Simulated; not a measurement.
```
CELL_PARAMETERS angstrom
      0.00000     3.00162     3.00162
      3.00162     0.00000     3.00162
      3.00162     3.00162     0.00000
ATOMIC_POSITIONS crystal
  Sn 0.00000 0.00000 0.00000
  Se 0.50000 0.50000 0.50000
```

The cell is a database entry relaxed within its symmetry; it need not be the phase found at ambient conditions. The program warned that the k mesh resolves the field response, and so the dipole term of the phonons, only roughly. Spin-orbit coupling is not included.

Problem. Is this relaxed cell dynamically stable according to harmonic phonons (finite displacements on a 6×6×6 mesh, r2SCAN density-functional theory (plane waves, PAW), k mesh 6×6×6)? If not, where is the strongest instability?

Solution. No. The softest mode is 46i cm⁻¹ at q = (0.000, 0.000, 0.000) in fractions of the reciprocal vectors of this cell, and 1 of the 216 wave vectors of the mesh carry a mode beyond 15i cm⁻¹.

The PAW data sets were generated under PBE and serve the other functionals too.

The program is a quantum-chemistry and plane-wave code.
